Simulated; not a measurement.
Starting structure for the (10-10) surface of wurtzite CdS in its 1x1 cell (cut with top plane Cd + S, bottom plane Cd + S).

```yaml
crystal:
  lattice:
    - [4.19632, 0.00000, 0.00000]
    - [0.00000, 6.82896, 0.00000]
    - [0.00000, 0.00000, 27.50000]
  atoms:
    - { symbol: Cd, position: [0.50000, 0.99976, 0.34583] }
    - { symbol: S, position: [0.50000, 0.37624, 0.34583] }
    - { symbol: Cd, position: [0.00000, 0.49976, 0.38988] }
    - { symbol: S, position: [0.00000, 0.87624, 0.38988] }
    - { symbol: Cd, position: [0.00000, 0.99976, 0.47798] }
    - { symbol: S, position: [0.00000, 0.37624, 0.47798] }
    - { symbol: Cd, position: [0.50000, 0.49976, 0.52202] }
    - { symbol: S, position: [0.50000, 0.87624, 0.52202] }
    - { symbol: Cd, position: [0.50000, 0.99976, 0.61012] }
    - { symbol: S, position: [0.50000, 0.37624, 0.61012] }
    - { symbol: Cd, position: [0.00000, 0.49976, 0.65417] }
    - { symbol: S, position: [0.00000, 0.87624, 0.65417] }
```

Computed with PBE (plane waves to 420 eV, PAW).

Set-up: 12 atoms, Cd6S6, 8.5 Å thick at the start (thin: gaps and levels are the slab's own); mesh 6x3x1; 0.025 eV smearing; dipole correction on; all atoms relaxed; start symmetry kept, larger cells not searched; no spin, no spin-orbit, no U.

Task: Which atoms move most when this structure relaxes, how far, and what energy is gained?

Result: the energy falls by 0.87 eV. Moves over a fifth of the largest (Å, atoms counted from 1):

```tsv
atom	Δx	Δy	Δz
Cd1	0.00	0.30	0.58
Cd11	0.00	0.30	-0.58
S2	0.00	0.04	-0.21
Cd3	0.00	-0.11	-0.18
Cd9	0.00	-0.11	0.18
S12	0.00	0.04	0.21
Cd5	0.00	-0.08	0.12
Cd7	0.00	-0.08	-0.12
```

Path of the relaxation:

```tsv
step	E − E_final (eV)
1	0.871
2	0.333
3	0.106
4	0.015
5	0.004
6	0.000
```
